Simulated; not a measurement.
**How far PBE and PBEsol part for AlB2, pressure 3 GPa**

Consider AlB$_{2}$ (space group P6/mmm, No. 191; a = 3.0079 Å, c = 3.2898 Å).

(Cell as relaxed with PBE.)

Levels (PAW): PBE (420 eV, no spin-orbit coupling); PBEsol (420 eV, no spin-orbit coupling).

Each level relaxes its own structure.

```json
[
 {"base": "volume per atom", "PBE": "8.59 Å³", "PBEsol": "8.47 Å³"},
 {"base": "lattice parameter a", "PBE": "3.008 Å", "PBEsol": "2.998 Å"},
 {"base": "band gap", "PBE": "zero", "PBEsol": "zero"}
]
```

It is then changed as follows: a hydrostatic pressure of 3 GPa.

```tsv
quantity	PBE	PBEsol
volume per atom	8.45 Å³	…
c/a ratio	1.090	…
```

Q: What does PBEsol give?

A: 
- volume per atom, PBEsol: 8.34 Å³
- c/a ratio, PBEsol: 1.085

PBE's volume per atom lies 0.116 Å³ above PBEsol's (1.4 %); PBE's c/a ratio lies 0.005 above PBEsol's. Neither level is exact; PBEsol is the comparison here, not a measurement.

Load acts through the strain it causes; cell and atoms are relaxed under it. No phonon test of stability was made. All final runs are without spin polarisation. An odd electron count without spin: AlB2.
